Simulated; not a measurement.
Base system: BaZrO3 in the cubic perovskite structure (space group Pm-3m, No. 221; a = 4.227 Å). Axes: x, y, z lie along the cube axes.

All numbers come from PBE (PAW, no spin-orbit coupling).

For the base:

The smallest direct gap is 3.40 eV and the band gap is 3.18 eV.

The change: uniaxial strain ε_zz = −3.00 %, all other strain components held at zero, atoms relaxed at fixed cell.

### Question
Predict the new smallest direct gap, band gap, energy relative to the base and stress.

### Answer
The smallest direct gap drops by 0.10 eV to 3.30 eV; the band gap decreases by 0.04 eV to 3.14 eV; the energy goes up by 14 meV/atom; the stress (xx, yy, zz, yz, xz, xy; compression positive) is (2.55, 2.55, 10.28, 0.00, 0.00, 0.00) GPa.

Whether these cells are dynamically stable was not tested.
